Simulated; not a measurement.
Take Co₂C (space group Pnnm, No. 58; a = 4.301 Å, b = 4.314 Å, c = 2.840 Å; non-magnetic) as the base.

Level of theory: PBEsol (PAW; 420 eV plane waves; scalar-relativistic without spin-orbit coupling), earlier PAW set.

For the base:

```
Quantity                    Result
-------------------  -------------
Volume per atom            8.78 Å³
Magnetic state        non-magnetic
Largest site moment        0.00 μB
Space group          Pnnm (No. 58)
```

The change: every C is replaced by Be; the structure is relaxed again.

**Question.** Estimate the effect on the volume per atom, magnetic state, largest site moment and space group.

**Answer.** The volume per atom grows by 0.91 Å³, from 8.78 Å³ to 9.69 Å³; the magnetic state goes from non-magnetic to ferromagnetic; the largest site moment goes from zero to 1.27 μB; the space group changes from Pnnm (No. 58) to Immm (No. 71).

The magnetic state is the one reached from the starting moments; the real material's order can differ, and small cells can't hold many antiferromagnetic ones. No phonon test of stability was made. As relaxed here, BeCo2 is a hypothetical phase, not in the database extracts checked. Seeded moments were not kept for the base. Spin-polarised in the final run: BeCo2; the other runs are not.
